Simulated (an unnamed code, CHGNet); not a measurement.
Lattice parameter c of Cs2O (R-3m, No. 166) at several levels of theory

No measured value is used here.

```csv
level (code),value (Å)
CHGNet 0.3.0 (CHGNet),25.280
LDA (unnamed code),19.437
PBE (unnamed code),22.807
PBE-D3(BJ) (unnamed code),20.069
HSE06 (unnamed code),[?]
```

**Question.** Fill in the missing entries.

**Answer.** 
- HSE06 (unnamed code), value (Å): 21.882

CHGNet 0.3.0: the cell moved over 20 % in volume from its start. K meshes differ between the levels. The unnamed code's density-functional and Hartree–Fock values are scalar-relativistic unless marked +SOC, with PAW data made under PBE.

Machine-learned potentials (CHGNet 0.3.0) are trained on DFT data, which may include these solids.
